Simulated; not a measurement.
Input:

```
Pt
1.0
    2.77356     0.00000     0.00000
    1.38678     2.40198     0.00000
    1.38678    -0.80066     2.32742
Pt
1
Direct
  0.00000   0.00000   0.00000
```

No spin polarisation.

Method: PBE (PAW, no SOC). Γ-centred 28×28×28 mesh, Fermi–Dirac width 0.1 eV.

Q: Predict the band gap.

A: Zero.

Q: What pressure (mean of the normal stresses, compression positive) does the calculation give?

A: 2.8 GPa.

Q: What is the computed space group?

A: R-3m (No. 166).

The cells carry an imposed strain or load. No phonon test of stability was made. All final runs are without spin polarisation. The cell was made from Pt in the fcc (Cu type) structure (space group Fm-3m, No. 225) by this change: biaxial strain −1.25 %, plane normal [111], relaxed out of plane.
